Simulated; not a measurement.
2HA TaS₂ (model structure): lattice parameter c by level of theory

No measured value is used here.

Task: Put these levels in order of the lattice parameter c that they give for 2HA TaS₂ (model structure), smallest first: LDA, PBE, PBE-D3(BJ), PBE-D4, PBEsol.

Result: LDA (11.549 Å), PBE-D3(BJ) (11.737 Å), PBE-D4 (11.981 Å), PBEsol (12.082 Å), PBE (13.981 Å)

Density-functional levels without +SOC have no spin–orbit coupling. K meshes differ between the levels. The program's density-functional and Hartree–Fock values are scalar-relativistic unless marked +SOC, with PAW data made under PBE.

A model structure was made by putting elements into a prototype or built by hand; it is no filed structure, need not be a known phase, and can be a saddle point held by its symmetry.
